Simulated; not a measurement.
Start from LiCl in the rock salt structure (space group Fm-3m, No. 225; a = 5.150 Å). Axes: x, y, z lie along the cube axes.

Method: PBE (plane waves to 420 eV, PAW, no spin-orbit coupling).

Now apply this change: a pure shear with ε_xy = ε_yx = 0.0143; the atoms relax in the strained cell.

Q: Predict the stress tensor and what it implies for the stiffness.

A: Stress of the strained cell less that of the base (GPa, compression positive):
```
   0.03   -0.71    0.00
  -0.71    0.03    0.00
   0.00    0.00   -0.01
```

Then −Δσ/γ with γ = 2ε = 0.0286 gives secant stiffness values (nonlinear terms included at this strain): C66 ≈ 25 GPa.

No phonon test of stability was made.

The program is a code for electronic structure.
